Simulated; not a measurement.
Start from Ge in the diamond structure (space group Fd-3m, No. 227; a = 5.673 Å).

Level of theory: r2SCAN (PAW, spin-orbit coupling left out), earlier PAW set.

Before the change:

| Item | Result |
|---|---|
| Valley order | Γ 0.37 eV; L along ⟨111⟩ 0.44 eV; a point along ⟨100⟩, about 0.9 Å⁻¹ from Γ 0.79 eV |
| Pressure | 0.01 GPa |
| Width of the top valence band | 4.01 eV |

It is then changed as follows: an isotropic linear strain of −0.27 %, atoms relaxed at fixed cell.

Question: Estimate the effect on the valley order.

Answer: The valley order (the lowest conduction-band minima on the path, energy above the VBM, named in the base's zone) becomes Γ 0.44 eV; L along ⟨111⟩ 0.47 eV; a point along ⟨100⟩, about 0.9 Å⁻¹ from Γ 0.78 eV (base: Γ 0.37 eV; L along ⟨111⟩ 0.44 eV; a point along ⟨100⟩, about 0.9 Å⁻¹ from Γ 0.79 eV).

Question: Predict the new energy relative to the base.

Answer: The energy increases by 0.4 meV/atom.

Question: Estimate the effect on the hole mass.

Answer: The hole mass (degenerate bands, along [100]) comes out as 0.021, 0.21, 0.21 mₑ (at Γ; base: 0.018, 0.21, 0.21 mₑ).

Question: Predict the new pressure.

Answer: The pressure goes up by 0.59 GPa, from 0.01 GPa to 0.60 GPa.

Question: How does this affect the width of the top valence band?

Answer: The width of the top valence band grows by 0.04 eV, from 4.01 eV to 4.05 eV.

The levels and masses belong to the bands next to the band gap. Masses are band curvatures over ±0.01 Å⁻¹ around the edge. Whether these cells are dynamically stable was not tested.
